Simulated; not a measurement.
Consider the formation energy of the neutral Be_i in AlN (wurtzite, P6₃mc). Reaction: Be (hcp) + 36 AlN (wurtzite) → cell A.

Cell A: a supercell of 72 sites of AlN (wurtzite, P6₃mc) with Be off the lattice sites (3 N at 1.78 Å); spin state with PBE: run without spin, k-point mesh 3×3×2.
```xyz
73
Lattice="9.3906 0.0000 0.0000 -4.6953 8.1325 0.0000 0.0000 0.0000 10.0361" Properties=species:S:1:pos:R:3 pbc="T T T"
Al     1.5651     0.8819     2.5117
Al    -0.0260     1.7922     4.9422
N      1.5651     0.8952     4.3965
N     -0.0189     1.7963     1.9671
Al     1.5651     1.0759     7.4527
Al    -0.1086     1.7446    10.1527
N      1.5651     0.9992     9.5023
N     -0.0950     1.7524     6.7953
Al    -0.0188     3.6253     2.5117
Al    -1.5568     4.5133     5.0417
N     -0.0073     3.6187     4.3965
N     -1.5693     4.5205     1.8915
Al     0.1492     3.5283     7.4527
Al    -1.5543     4.5118    10.0127
N      0.0828     3.5667     9.5023
N     -1.5279     4.4966     6.9570
Al    -1.5697     6.3227     2.5076
Al    -3.1302     7.2385     5.0417
N     -1.5673     6.3240     4.4241
N     -3.1302     7.2240     1.8915
Al    -1.5648     6.3255     7.5049
Al    -3.1302     7.2414    10.0127
N     -1.5623     6.3269     9.4295
N     -3.1302     7.2718     6.9570
Al     4.7262     0.8858     2.5151
Al     3.1562     1.7922     4.9422
N      4.7250     0.8865     4.3872
N      3.1491     1.7963     1.9671
Al     4.7056     0.8977     7.4816
Al     3.2388     1.7446    10.1527
N      4.7113     0.8944     9.4200
N      3.2252     1.7524     6.7953
Al     3.1490     3.6253     2.5117
Al     1.5651     4.5481     4.9422
N      3.1375     3.6187     4.3965
N      1.5651     4.5398     1.9671
Al     2.9810     3.5283     7.4527
Al     1.5651     4.6434    10.1527
N      3.0474     3.5667     9.5023
N      1.5651     4.6278     6.7953
Al     1.5651     6.3610     2.5151
Al     0.0013     7.2297     5.0162
N      1.5651     6.3596     4.3872
N     -0.0048     7.2261     1.8865
Al     1.5651     6.3372     7.4816
Al    -0.0029     7.2272    10.0156
N      1.5651     6.3438     9.4200
N      0.0016     7.2298     6.9259
Al     7.7946     0.8858     2.5151
Al     6.2604     1.8057     5.0162
N      7.7958     0.8865     4.3872
N      6.2604     1.8128     1.8865
Al     7.8152     0.8977     7.4816
Al     6.2604     1.8106    10.0156
N      7.8095     0.8944     9.4200
N      6.2604     1.8054     6.9259
Al     6.2604     3.6197     2.5076
Al     4.6871     4.5133     5.0417
N      6.2604     3.6170     4.4241
N      4.6995     4.5205     1.8915
Al     6.2604     3.6141     7.5049
Al     4.6845     4.5118    10.0127
N      6.2604     3.6113     9.4295
N      4.6582     4.4966     6.9570
Al     4.6999     6.3227     2.5076
Al     3.1289     7.2297     5.0162
N      4.6975     6.3240     4.4241
N      3.1350     7.2261     1.8865
Al     4.6950     6.3255     7.5049
Al     3.1331     7.2272    10.0156
N      4.6926     6.3269     9.4295
N      3.1287     7.2298     6.9259
Be     1.5651     2.7108     9.0108
```

Reference: Be (hcp, P6₃/mmc), 2 atoms in the cell, k-point mesh 30×30×16 on the run's own vectors. Conventional cell: a = b = 2.264 Å, c = 3.563 Å, α = β = 90.00°, γ = 120.00°.

Reference: AlN (wurtzite, P6₃mc), 72 atoms in the cell, the relaxed perfect crystal repeated, atoms not moved again, k-point mesh 3×3×2 on the run's own vectors.

Computed with an electronic-structure code (plane waves, PAW), the program's default PAW set, cutoff 420 eV. The structures are at rest with PBE, within the held lattices; other levels are single points on them. HSE06 runs on coarser k-point meshes, mended by the PBE difference between the two meshes. Some cells are metallic or hold partly filled levels, where a hybrid on a coarse mesh is less sure. Neutral cells; Fermi-Dirac smearing of at most 0.10 eV in the solids, energies taken to zero width. The lattices are those relaxed with PBE, so at other levels the solids can be strained, which adds to the spread. Larger cells are relaxed from a start prepared with the learned potential CHGNet, on a coarser mesh till forces fall under 0.03 eV/Å, which some starts already meet. A dispersion term (D3(BJ), or D4 for r2SCAN) was computed beside these levels and is taken off wherever the name lacks it. Nuclei at rest; no vibrational terms. The structures are the rest points that the relaxations reached, not proven lowest. No correction for cell size. Mesh and cell size may move defect energies by 0.1 eV or more. The value holds for the reservoirs listed; other chemical potentials shift it. Cell A has symmetry P3m1 within 0.02 Å and got no random move, so less symmetric positions, which may lie lower, weren't tried.

Task: Estimate the value that PBE returns for this input.

Result: 5.11 eV, for Be (hcp) + 36 AlN (wurtzite) → cell A.

Task: What do the other levels give, and how wide is the spread?

Result: 
```json
[
 {"Level": "HSE06", "value (eV)": "5.20", "less PBE": "0.09"}
]
```

The levels shown span 0.09 eV, from PBE (5.11) to HSE06 (5.20).

The program is a code for electronic structure.
